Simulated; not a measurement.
A thermal frame of MoS2 (2H layers), cell Mo32S64, started from the crystal [in the run: it stayed crystalline; mean temperature 1370 K (target 1380 K); density 4.85 g/cm³, volume +3 % from the start crystal's; mean pressure -0.4 GPa against a target of 0; under uneven stress (diagonal components 1.4 GPa apart)], from MD with PBE + D3(BJ) at 1380 K. Level of theory: PBE + D3(BJ) (plane waves, PAW).

```json
{
  "plane_wave_cutoff": "420 eV",
  "k-points": "Γ only",
  "Fermi-Dirac width": "0.119 eV",
  "spin": "not polarised; no spin-orbit coupling"
}
```

A check of the k-sampling: on the last frame of the same run a denser mesh moved the PBE + D3(BJ) forces by 0.035 eV/Å rms, the static pressure by -0.32 GPa and the free energy by -13 meV/atom.

```
CELL_PARAMETERS angstrom
     12.78519     0.00000     0.00000
      0.00000    11.06577     0.00000
      0.00000     0.00000    12.39233
ATOMIC_POSITIONS crystal
  S  0.10619 0.08629 0.38096
  S  0.02460 0.12567 0.88814
  S  0.01091 0.13245 0.62634
  S  0.10140 0.05970 0.13941
  S  0.97967 0.32415 0.37188
  S  0.13422 0.37909 0.88769
  S  0.13060 0.37778 0.63101
  S  0.97972 0.30987 0.11535
  Mo 0.14131 0.03601 0.74165
  Mo 0.98057 0.15223 0.24185
  Mo 0.02198 0.30125 0.75057
  Mo 0.12061 0.40084 0.26372
  S  0.13493 0.57681 0.38051
  S  0.00177 0.63257 0.89256
  S  0.99728 0.64936 0.64687
  S  0.10609 0.55765 0.12873
  S  0.96478 0.80116 0.39235
  S  0.15092 0.87751 0.86870
  S  0.10849 0.88102 0.61982
  S  0.97929 0.83592 0.12894
  Mo 0.13274 0.53853 0.75311
  Mo 0.99060 0.64143 0.26543
  Mo 0.00186 0.79458 0.77274
  Mo 0.09806 0.88794 0.25599
  S  0.38093 0.09684 0.38741
  S  0.26122 0.11982 0.87596
  S  0.25365 0.12075 0.61176
  S  0.33725 0.07991 0.11200
  S  0.23601 0.32831 0.38849
  S  0.38800 0.35695 0.88585
  S  0.38606 0.36115 0.64353
  S  0.22718 0.33353 0.13491
  Mo 0.39025 0.03637 0.74713
  Mo 0.23763 0.15311 0.25712
  Mo 0.25503 0.27819 0.76226
  Mo 0.35385 0.39879 0.25849
  S  0.36780 0.56801 0.36479
  S  0.25334 0.62300 0.87835
  S  0.25049 0.60086 0.63654
  S  0.35706 0.55615 0.12548
  S  0.23679 0.81484 0.35816
  S  0.38097 0.85505 0.86378
  S  0.38371 0.87061 0.62347
  S  0.24583 0.81824 0.11674
  Mo 0.38226 0.53286 0.75793
  Mo 0.23975 0.65490 0.23560
  Mo 0.25440 0.79474 0.74060
  Mo 0.36168 0.91883 0.24723
  S  0.59476 0.10949 0.39343
  S  0.50124 0.10300 0.88299
  S  0.51957 0.10812 0.62819
  S  0.60391 0.04920 0.12217
  S  0.49034 0.33732 0.35926
  S  0.64216 0.36290 0.87336
  S  0.63684 0.35843 0.62156
  S  0.49445 0.33432 0.12172
  Mo 0.63593 0.03813 0.75559
  Mo 0.49325 0.15978 0.24574
  Mo 0.51220 0.27616 0.75309
  Mo 0.61912 0.41481 0.24729
  S  0.62181 0.56709 0.38286
  S  0.51728 0.60567 0.87496
  S  0.51380 0.62051 0.63838
  S  0.59427 0.58256 0.11871
  S  0.48413 0.82716 0.38206
  S  0.63745 0.86181 0.88886
  S  0.64471 0.86553 0.64467
  S  0.48857 0.83783 0.12955
  Mo 0.63412 0.54094 0.75360
  Mo 0.48906 0.65394 0.24648
  Mo 0.50762 0.77198 0.75669
  Mo 0.61313 0.93419 0.28042
  S  0.86900 0.06777 0.38091
  S  0.76375 0.12297 0.88336
  S  0.76668 0.11597 0.63149
  S  0.85845 0.06823 0.13321
  S  0.72702 0.31631 0.37917
  S  0.87433 0.36587 0.87710
  S  0.88347 0.37358 0.62214
  S  0.73799 0.31220 0.11892
  Mo 0.89030 0.04659 0.75772
  Mo 0.72209 0.16186 0.25889
  Mo 0.76203 0.27719 0.74354
  Mo 0.84332 0.39668 0.24888
  S  0.84683 0.56223 0.38652
  S  0.76722 0.62034 0.88445
  S  0.77153 0.62008 0.62217
  S  0.85402 0.58473 0.12633
  S  0.72608 0.80457 0.40432
  S  0.89139 0.90061 0.89275
  S  0.88374 0.87052 0.63591
  S  0.75330 0.82599 0.14826
  Mo 0.88840 0.54294 0.76907
  Mo 0.72652 0.67478 0.25355
  Mo 0.77113 0.78880 0.77052
  Mo 0.86425 0.90224 0.27650
```

Question: Give the forces on all atoms (eV/Å), the Kohn-Sham gap at the supercell's Γ point.

Answer: 
```csv
atom,Fx Fy Fz
S1,0.007 -1.722 -0.495
S2,-0.204 0.365 -2.053
S3,0.218 -0.237 0.468
S4,1.615 -0.318 -1.251
S5,-0.222 -0.611 -0.108
S6,0.276 -0.352 -0.657
S7,1.801 0.015 -1.550
S8,0.203 1.130 1.197
Mo9,-1.424 1.680 1.510
Mo10,0.435 1.345 3.547
Mo11,-4.075 -2.358 2.569
Mo12,-3.885 1.552 -0.841
S13,-1.213 -0.390 -0.097
S14,1.217 -0.890 0.615
S15,1.091 -2.872 -1.590
S16,0.107 0.696 0.409
S17,3.113 -0.227 0.678
S18,-1.644 0.251 1.590
S19,1.318 -1.285 0.477
S20,-0.607 -2.338 0.594
Mo21,-2.445 0.646 3.148
Mo22,-1.759 0.945 -1.634
Mo23,1.934 2.677 -1.334
Mo24,1.903 2.344 1.019
S25,-2.045 -1.575 -1.647
S26,0.153 -1.589 0.135
S27,1.088 0.330 1.367
S28,1.954 -0.224 1.423
S29,0.473 -1.495 0.685
S30,-0.282 0.513 -0.681
S31,-0.748 0.130 -1.513
S32,1.105 -2.523 -1.216
Mo33,-1.833 -0.770 -0.022
Mo34,-0.459 1.777 0.348
Mo35,0.582 2.322 -1.945
Mo36,1.451 1.063 -3.211
S37,-0.779 1.164 1.445
S38,0.455 0.491 -0.468
S39,1.872 2.236 -2.521
S40,1.061 0.525 -0.778
S41,0.534 0.701 1.789
S42,-0.171 1.529 1.569
S43,0.624 -0.410 -0.404
S44,-1.095 0.895 0.245
Mo45,0.702 -0.630 0.851
Mo46,-0.134 -1.138 1.629
Mo47,-0.050 -3.078 -0.659
Mo48,-0.250 -0.447 0.936
S49,1.466 -1.613 -0.247
S50,1.133 1.133 -0.269
S51,-0.742 0.922 -0.562
S52,0.904 2.155 0.984
S53,0.533 -1.193 2.398
S54,-0.544 0.224 -0.301
S55,-0.523 1.004 0.624
S56,-0.812 -0.884 0.361
Mo57,0.794 -1.263 2.145
Mo58,-1.943 0.602 -1.341
Mo59,0.468 -0.390 1.243
Mo60,-0.504 -0.098 -1.303
S61,-1.685 0.787 -0.773
S62,-1.602 0.755 2.091
S63,-1.197 -1.318 -2.788
S64,2.808 -0.265 -0.347
S65,-0.545 -0.037 -0.583
S66,-0.512 0.535 -0.522
S67,-0.391 -0.484 -0.477
S68,0.641 -0.432 0.990
Mo69,3.068 -2.338 -1.070
Mo70,-1.252 1.306 1.581
Mo71,1.416 2.896 -0.023
Mo72,0.041 -3.659 -2.011
S73,-0.968 2.015 0.841
S74,-0.419 0.139 -0.597
S75,-0.461 -1.008 -1.367
S76,-1.460 -0.691 -0.001
S77,0.541 1.339 0.629
S78,1.411 -0.074 -0.088
S79,0.730 0.588 1.100
S80,-1.172 0.259 0.086
Mo81,0.337 -0.221 0.114
Mo82,1.709 -1.909 -1.761
Mo83,-0.062 2.121 1.789
Mo84,3.300 1.663 -0.043
S85,0.726 0.134 -1.795
S86,-1.464 -0.074 0.920
S87,-0.605 0.402 2.474
S88,0.340 -1.042 1.590
S89,0.569 2.261 -0.798
S90,-0.713 -1.498 0.420
S91,0.014 0.839 0.694
S92,-1.898 3.114 -2.118
Mo93,-1.221 -1.035 -3.180
Mo94,0.638 -5.341 1.492
Mo95,-1.245 0.267 -1.321
Mo96,-1.618 -0.442 -2.454
```
* **Kohn-Sham gap at the supercell's Γ point**: 0.60 eV
